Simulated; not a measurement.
## (Al,Ga)N alloys, wurtzite start, 64-atom cells

Cells and atoms relaxed. Order is of the mixed sites (0 random, negative unlike neighbours favoured); cells of high symmetry are ordered arrangements. Sheared cells and those that changed their type are left out. Enthalpies are against end members in the wurtzite type.

All values below come from PBE (plane waves to 420 eV, PAW). Scalar-relativistic, without spin–orbit coupling; PBE gaps are too small against experiment.

| site fractions | space group | order in the first shell | volume (Å³/atom) | mixing enthalpy (meV a site of the first mixed sublattice) | PBE gap (eV) |
|---|---|---|---|---|---|
| Al 0.250, Ga 0.750 | P1 | +0.08 | 11.47 | 8 | 2.22 |
| Al 0.500, Ga 0.500 | P1 | 0.00 | 11.20 | 11 | 2.76 |
| Al 0.750, Ga 0.250 | P1 | 0.00 | 10.92 | 9 | 3.36 |
